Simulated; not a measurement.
Base system: PbF$_{2}$ in the fluorite structure (space group Fm-3m, No. 225; a = 6.001 Å).

(Cell as relaxed with PBE.)

Levels (PAW): PBE (420 eV, no spin-orbit coupling); PBEsol (420 eV, no spin-orbit coupling).

Each level relaxes its own structure.

```tsv
base	PBE	PBEsol
volume per atom	18.01 Å³	17.10 Å³
lattice parameter a	6.001 Å	5.899 Å
band gap	4.42 eV	4.31 eV
```

Modification: cell and atoms relaxed at a pressure of 0.7 GPa.

```csv
quantity,PBE,PBEsol
shortest interatomic distance,2.590 Å,___
band gap,4.42 eV,___
shift of the gap caused by the change,0.00 eV,___
smallest direct gap,4.56 eV,___
```

Problem. What does PBEsol give?

Solution. 
- shortest interatomic distance, PBEsol: 2.547 Å
- band gap, PBEsol: 4.30 eV
- shift of the gap caused by the change, PBEsol: 0.00 eV
- smallest direct gap, PBEsol: 4.46 eV

PBE's shortest interatomic distance lies 0.043 Å above PBEsol's (1.7 %); PBE's band gap lies 0.12 eV above PBEsol's; PBE's smallest direct gap lies 0.107 eV above PBEsol's; the two agree on the shift of the gap caused by the change. Neither level is exact; PBEsol is the comparison here, not a measurement.

With Pb present, leaving out spin-orbit coupling can change the band edges. Load acts through the strain it causes; cell and atoms are relaxed under it. No phonon test of stability was made.
